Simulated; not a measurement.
A junction of AlP and AlAs (zinc blende or diamond type) with the (001) plane, the lattice of AlP, plain interfaces has a valence offset of +0.60 eV and a conduction offset of +0.09 eV (AlAs less AlP; cell of 6/6 layers).

Plane-wave PAW runs of the program at 420 eV without spin–orbit coupling: superlattices relaxed at PBE give the line-up of the potential, and HSE06 the edges of the strained bulks, on coarser meshes and at the points of PBE's edges. Conduction edges are the lowest valleys, and lattices are PBE's, which mostly lie over measured ones. Materials are held in the type named, stable or not, and perovskites are cubic and untilted by symmetry.

The pair is picked from cases where an offset moves by 0.05 eV or more; larger jumps than 0.2 eV per 1 % of strain, or 0.6 eV, are left out as doubtful line-ups.

Task: How do they change on going to the (111) plane (cell of 4/5 layers)?

Result: The valence offset moves by +0.13 eV to +0.73 eV, and the conduction offset moves by +0.06 eV to +0.15 eV.
